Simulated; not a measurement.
Data:

```
ZrSe2
1.0
    3.66322     0.05746    -0.02379
   -1.78185     3.22739     0.00746
   -0.03797    -0.00818     5.77705
Zr Se
1 2
Direct
  0.00000   0.00000   0.00000
  0.34159   0.66317   0.27372
  0.65841   0.33683   0.72628
```

No spin polarisation.

Level of theory: PBEsol-D3(BJ), PAW, 420 eV (scalar-relativistic without spin-orbit coupling). Γ-centred 18×18×10 mesh, Fermi–Dirac width 0.1 eV.

**Question.** Predict the band gap and stress.

**Answer.** The band gap is zero and the stress (xx, yy, zz, yz, xz, xy; compression positive) is (-0.5, -2.8, 0.5, -0.1, 0.5, -1.4) GPa.

The cells carry an imposed strain or load. Whether these cells are dynamically stable was not tested. All final runs are without spin polarisation. The cell was made from ZrSe2 in the CdI2 type structure (space group P-3m1, No. 164; layered, stacked along the Cartesian z axis) by this change: strain tensor (xx, yy, zz, yz, xz, xy) = (+0.09, +2.73, −1.10, −0.14, −0.65, +1.57) %. The zero or small gap of ZrSe2 can change with the level of theory.
